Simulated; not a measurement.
We look at the formation energy of Au_Cu in Cu (fcc, Fm-3m). Reaction: 63 Cu (fcc) + Au (fcc) → cell A.

Cell A: a supercell of 64 sites of Cu (fcc, Fm-3m) with Au on a Cu site (12 Cu at 2.63 Å); spin state with PBE: run without spin, k-point mesh 5×5×5.
```yaml
crystal:
  lattice:
    - [10.26429, 0.00000, 0.00000]
    - [5.13214, 8.88913, 0.00000]
    - [5.13214, 2.96304, 8.38075]
  atoms:
    - { symbol: Cu, position: [0.00000, 0.00000, 0.00000] }
    - { symbol: Cu, position: [0.00000, 0.00000, 0.24986] }
    - { symbol: Cu, position: [0.00000, 0.00000, 0.50000] }
    - { symbol: Cu, position: [0.00000, 0.00000, 0.75014] }
    - { symbol: Cu, position: [0.00000, 0.24986, 0.00000] }
    - { symbol: Cu, position: [0.00104, 0.24949, 0.24949] }
    - { symbol: Cu, position: [0.00104, 0.24949, 0.49999] }
    - { symbol: Cu, position: [0.00000, 0.24986, 0.75014] }
    - { symbol: Cu, position: [0.00000, 0.50000, 0.00000] }
    - { symbol: Cu, position: [0.00104, 0.49999, 0.24949] }
    - { symbol: Cu, position: [0.00000, 0.50000, 0.50000] }
    - { symbol: Cu, position: [0.99896, 0.50001, 0.75051] }
    - { symbol: Cu, position: [0.00000, 0.75014, 0.00000] }
    - { symbol: Cu, position: [0.00000, 0.75014, 0.24986] }
    - { symbol: Cu, position: [0.99896, 0.75051, 0.50001] }
    - { symbol: Cu, position: [0.99896, 0.75051, 0.75051] }
    - { symbol: Cu, position: [0.24986, 0.00000, 0.00000] }
    - { symbol: Cu, position: [0.24949, 0.00104, 0.24949] }
    - { symbol: Cu, position: [0.24949, 0.00104, 0.49999] }
    - { symbol: Cu, position: [0.24986, 0.00000, 0.75014] }
    - { symbol: Cu, position: [0.24949, 0.24949, 0.00104] }
    - { symbol: Cu, position: [0.25000, 0.25000, 0.25000] }
    - { symbol: Cu, position: [0.24949, 0.24949, 0.49999] }
    - { symbol: Cu, position: [0.24956, 0.24956, 0.75044] }
    - { symbol: Cu, position: [0.24949, 0.49999, 0.00104] }
    - { symbol: Cu, position: [0.24949, 0.49999, 0.24949] }
    - { symbol: Cu, position: [0.24426, 0.50000, 0.50000] }
    - { symbol: Cu, position: [0.24426, 0.50000, 0.75574] }
    - { symbol: Cu, position: [0.24986, 0.75014, 0.00000] }
    - { symbol: Cu, position: [0.24956, 0.75044, 0.24956] }
    - { symbol: Cu, position: [0.24426, 0.75574, 0.50000] }
    - { symbol: Cu, position: [0.24956, 0.75044, 0.75044] }
    - { symbol: Cu, position: [0.50000, 0.00000, 0.00000] }
    - { symbol: Cu, position: [0.49999, 0.00104, 0.24949] }
    - { symbol: Cu, position: [0.50000, 0.00000, 0.50000] }
    - { symbol: Cu, position: [0.50001, 0.99896, 0.75051] }
    - { symbol: Cu, position: [0.49999, 0.24949, 0.00104] }
    - { symbol: Cu, position: [0.49999, 0.24949, 0.24949] }
    - { symbol: Cu, position: [0.50000, 0.24426, 0.50000] }
    - { symbol: Cu, position: [0.50000, 0.24426, 0.75574] }
    - { symbol: Cu, position: [0.50000, 0.50000, 0.00000] }
    - { symbol: Cu, position: [0.50000, 0.50000, 0.24426] }
    - { symbol: Au, position: [0.50000, 0.50000, 0.50000] }
    - { symbol: Cu, position: [0.50000, 0.50000, 0.75574] }
    - { symbol: Cu, position: [0.50001, 0.75051, 0.99896] }
    - { symbol: Cu, position: [0.50000, 0.75574, 0.24426] }
    - { symbol: Cu, position: [0.50000, 0.75574, 0.50000] }
    - { symbol: Cu, position: [0.50001, 0.75051, 0.75051] }
    - { symbol: Cu, position: [0.75014, 0.00000, 0.00000] }
    - { symbol: Cu, position: [0.75014, 0.00000, 0.24986] }
    - { symbol: Cu, position: [0.75051, 0.99896, 0.50001] }
    - { symbol: Cu, position: [0.75051, 0.99896, 0.75051] }
    - { symbol: Cu, position: [0.75014, 0.24986, 0.00000] }
    - { symbol: Cu, position: [0.75044, 0.24956, 0.24956] }
    - { symbol: Cu, position: [0.75574, 0.24426, 0.50000] }
    - { symbol: Cu, position: [0.75044, 0.24956, 0.75044] }
    - { symbol: Cu, position: [0.75051, 0.50001, 0.99896] }
    - { symbol: Cu, position: [0.75574, 0.50000, 0.24426] }
    - { symbol: Cu, position: [0.75574, 0.50000, 0.50000] }
    - { symbol: Cu, position: [0.75051, 0.50001, 0.75051] }
    - { symbol: Cu, position: [0.75051, 0.75051, 0.99896] }
    - { symbol: Cu, position: [0.75044, 0.75044, 0.24956] }
    - { symbol: Cu, position: [0.75051, 0.75051, 0.50001] }
    - { symbol: Cu, position: [0.75000, 0.75000, 0.75000] }
```

Reference: Cu (fcc, Fm-3m), 64 atoms in the cell, the relaxed perfect crystal repeated, atoms not moved again; spin state with PBE: run without spin, k-point mesh 5×5×5 on the run's own vectors.

Reference: Au (fcc, Fm-3m), 1 atom in the cell, k-point mesh 24×24×24 on the run's own vectors. Conventional cell: a = 4.158 Å, b = 4.158 Å, c = 4.158 Å, α = 90.00°, β = 90.00°, γ = 90.00°.

Computed with an electronic-structure code (plane waves, PAW), its PAW set soft_1, cutoff 500 eV. The structures are at rest with PBE, within the held lattices; other levels are single points on them. Neutral cells; Fermi-Dirac smearing of at most 0.10 eV in the solids, energies taken to zero width. The lattices are those relaxed with PBE, so at other levels the solids can be strained. Larger cells are relaxed from a start prepared with the learned potential CHGNet, on a coarser mesh till forces fall under 0.03 eV/Å, which some starts already meet. A dispersion term (D3(BJ), or D4 for r2SCAN) was computed beside these levels and is taken off wherever the name lacks it. Space groups of crystals are read within 0.01 Å. No zero-point or thermal terms. No structure search was made; lower ones may exist. The runs are scalar-relativistic, without spin-orbit coupling. No correction for cell size. Mesh and cell size may move defect energies by 0.1 eV or more. Cell A has symmetry Fm-3m within 0.02 Å and got no random move, so less symmetric positions, which may lie lower, weren't tried.

Question: Predict the value from r2SCAN.

Answer: -0.21 eV, for 63 Cu (fcc) + Au (fcc) → cell A.

The program is a first-principles code.
